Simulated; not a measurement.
A 216-atom cell of P on the Te site in zinc-blende CdTe, charge −1, off equilibrium (a step of a relaxation). All values below come from PBE, PAW (plane waves to 420 eV). Γ-point k-points, no spin polarisation. The relaxation began from host sites, with small random moves. Other starts of this defect can end lower.

```
216
Lattice="19.860 0.000 0.000 0.000 0.000 -19.860 0.000 19.860 0.000" Properties=species:S:1:pos:R:3 pbc="T T T"
Cd     0.001     0.015     0.000
Cd     0.077     3.420    -3.226
Cd     3.244     3.414    -0.106
Cd     3.312     0.010    -3.309
P      1.649     4.939    -1.647
Te     1.652     1.654    -4.968
Te     4.978     1.645    -1.653
Te     4.962     4.979    -4.964
Cd     0.080     6.544    -0.104
Cd     0.005     9.928    -3.312
Cd     3.314     9.919    -0.006
Cd     3.176     6.528    -3.184
Te     1.656    11.591    -1.653
Te     1.656     8.279    -4.966
Te     4.971     8.276    -1.661
Te     4.966    11.587    -4.962
Cd    -0.002    13.243    -0.003
Cd     0.002    16.556    -3.312
Cd     3.302    16.555     0.001
Cd     3.308    13.242    -3.312
Te     1.652    18.205    -1.654
Te     1.656    14.899    -4.968
Te     4.963    14.899    -1.653
Te     4.968    18.202    -4.966
Cd     0.013     0.005    -6.609
Cd    -0.005     3.312    -9.930
Cd     3.311     3.312    -6.610
Cd     3.308     0.003    -9.927
Te     1.653     4.967    -8.278
Te     1.658     1.659   -11.586
Te     4.967     1.653    -8.280
Te     4.971     4.967   -11.585
Cd     0.005     6.621    -6.609
Cd    -0.002     9.933    -9.928
Cd     3.304     9.924    -6.610
Cd     3.314     6.617    -9.926
Te     1.655    11.590    -8.275
Te     1.653     8.273   -11.583
Te     4.970     8.279    -8.275
Te     4.965    11.588   -11.586
Cd    -0.003    13.243    -6.619
Cd     0.004    16.545    -9.928
Cd     3.313    16.552    -6.625
Cd     3.308    13.242    -9.932
Te     1.655    18.199    -8.280
Te     1.658    14.897   -11.587
Te     4.967    14.892    -8.278
Te     4.966    18.203   -11.582
Cd     0.004    -0.002   -13.240
Cd     0.007     3.309   -16.565
Cd     3.316     3.313   -13.243
Cd     3.301     0.012   -16.555
Te     1.659     4.966   -14.896
Te     1.668     1.657   -18.207
Te     4.973     1.655   -14.891
Te     4.976     4.968   -18.198
Cd     0.002     6.615   -13.246
Cd     0.009     9.919   -16.559
Cd     3.304     9.933   -13.242
Cd     3.311     6.623   -16.558
Te     1.651    11.588   -14.893
Te     1.655     8.280   -18.205
Te     4.967     8.277   -14.890
Te     4.965    11.588   -18.206
Cd     0.007    13.241   -13.238
Cd     0.001    16.552   -16.554
Cd     3.315    16.549   -13.246
Cd     3.310    13.235   -16.554
Te     1.657    18.199   -14.892
Te     1.651    14.892   -18.204
Te     4.968    14.893   -14.899
Te     4.964    18.203   -18.201
Cd     6.615    -0.001    -0.011
Cd     6.604     3.316    -3.316
Cd     9.929     3.308    -0.002
Cd     9.924     0.004    -3.304
Te     8.280     4.964    -1.653
Te     8.277     1.653    -4.963
Te    11.585     1.655    -1.655
Te    11.586     4.966    -4.963
Cd     6.618     6.623     0.000
Cd     6.616     9.929    -3.298
Cd     9.934     9.929     0.003
Cd     9.925     6.623    -3.307
Te     8.284    11.590    -1.652
Te     8.277     8.280    -4.968
Te    11.587     8.277    -1.655
Te    11.587    11.585    -4.966
Cd     6.619    13.243    -0.002
Cd     6.620    16.550    -3.314
Cd     9.931    16.551     0.002
Cd     9.935    13.241    -3.307
Te     8.279    18.195    -1.653
Te     8.275    14.891    -4.965
Te    11.588    14.893    -1.651
Te    11.583    18.207    -4.960
Cd     6.619     0.003    -6.621
Cd     6.624     3.311    -9.925
Cd     9.933     3.303    -6.618
Cd     9.928    -0.006    -9.929
Te     8.284     4.963    -8.275
Te     8.280     1.655   -11.582
Te    11.585     1.649    -8.278
Te    11.582     4.964   -11.586
Cd     6.617     6.609    -6.611
Cd     6.619     9.932    -9.928
Cd     9.930     9.932    -6.617
Cd     9.926     6.618    -9.930
Te     8.273    11.588    -8.274
Te     8.274     8.277   -11.582
Te    11.581     8.276    -8.277
Te    11.584    11.586   -11.585
Cd     6.612    13.237    -6.617
Cd     6.621    16.552    -9.926
Cd     9.931    16.554    -6.614
Cd     9.926    13.241    -9.927
Te     8.275    18.201    -8.271
Te     8.275    14.896   -11.586
Te    11.584    14.894    -8.269
Te    11.588    18.205   -11.585
Cd     6.623     0.003   -13.236
Cd     6.620     3.318   -16.557
Cd     9.929     3.315   -13.244
Cd     9.930     0.004   -16.555
Te     8.278     4.968   -14.889
Te     8.275     1.651   -18.205
Te    11.582     1.654   -14.893
Te    11.584     4.966   -18.206
Cd     6.621     6.625   -13.239
Cd     6.615     9.932   -16.549
Cd     9.925     9.930   -13.240
Cd     9.925     6.618   -16.550
Te     8.277    11.588   -14.897
Te     8.280     8.281   -18.201
Te    11.583     8.280   -14.897
Te    11.584    11.587   -18.200
Cd     6.621    13.238   -13.243
Cd     6.621    16.554   -16.555
Cd     9.930    16.550   -13.238
Cd     9.930    13.247   -16.552
Te     8.278    18.205   -14.897
Te     8.276    14.894   -18.204
Te    11.585    14.899   -14.895
Te    11.586    18.203   -18.204
Cd    13.239    -0.001     0.000
Cd    13.247     3.311    -3.312
Cd    16.558     3.311     0.001
Cd    16.561     0.005    -3.297
Te    14.893     4.964    -1.654
Te    14.897     1.650    -4.965
Te    18.200     1.652    -1.657
Te    18.193     4.965    -4.976
Cd    13.245     6.618     0.000
Cd    13.244     9.931    -3.306
Cd    16.556     9.930    -0.004
Cd    16.559     6.614    -3.308
Te    14.894    11.591    -1.656
Te    14.896     8.275    -4.961
Te    18.197     8.288    -1.660
Te    18.207    11.589    -4.967
Cd    13.242    13.236     0.005
Cd    13.239    16.547    -3.306
Cd    16.551    16.548    -0.002
Cd    16.555    13.240    -3.312
Te    14.889    18.201    -1.654
Te    14.899    14.899    -4.965
Te    18.206    14.896    -1.659
Te    18.203    18.203    -4.965
Cd    13.238     0.001    -6.615
Cd    13.236     3.313    -9.929
Cd    16.547     3.319    -6.620
Cd    16.555     0.002    -9.932
Te    14.886     4.969    -8.280
Te    14.897     1.658   -11.582
Te    18.202     1.653    -8.274
Te    18.201     4.965   -11.589
Cd    13.241     6.625    -6.615
Cd    13.237     9.929    -9.929
Cd    16.554     9.926    -6.616
Cd    16.549     6.624    -9.932
Te    14.895    11.585    -8.274
Te    14.889     8.276   -11.586
Te    18.204     8.273    -8.275
Te    18.204    11.587   -11.587
Cd    13.245    13.239    -6.614
Cd    13.239    16.547    -9.925
Cd    16.552    16.557    -6.621
Cd    16.552    13.242    -9.931
Te    14.895    18.206    -8.276
Te    14.891    14.894   -11.586
Te    18.203    14.896    -8.275
Te    18.208    18.201   -11.582
Cd    13.243     0.008   -13.239
Cd    13.237     3.313   -16.547
Cd    16.553     3.307   -13.249
Cd    16.554     0.003   -16.557
Te    14.887     4.967   -14.890
Te    14.886     1.655   -18.202
Te    18.209     1.652   -14.896
Te    18.200     4.970   -18.203
Cd    13.233     6.618   -13.244
Cd    13.245     9.928   -16.555
Cd    16.550     9.931   -13.239
Cd    16.555     6.610   -16.557
Te    14.892    11.586   -14.895
Te    14.894     8.277   -18.206
Te    18.199     8.276   -14.893
Te    18.205    11.587   -18.203
Cd    13.237    13.238   -13.244
Cd    13.242    16.556   -16.547
Cd    16.548    16.550   -13.241
Cd    16.554    13.237   -16.549
Te    14.897    18.210   -14.893
Te    14.893    14.893   -18.201
Te    18.207    14.894   -14.892
Te    18.202    18.199   -18.205
```

Which atoms (counted from 1) feel the largest forces, and how much energy is released by the end of this relaxation?


```
atom     Fx     Fy     Fz  size (eV/Å)
----  -----  -----  -----  -----------
Cd9    0.49  -0.51  -0.45         0.84
Cd2    0.48   0.40   0.47         0.78
Cd3   -0.49   0.42  -0.42         0.77
Cd12  -0.40  -0.49   0.41         0.76
```
Relaxation lowers the energy by 0.36 eV.
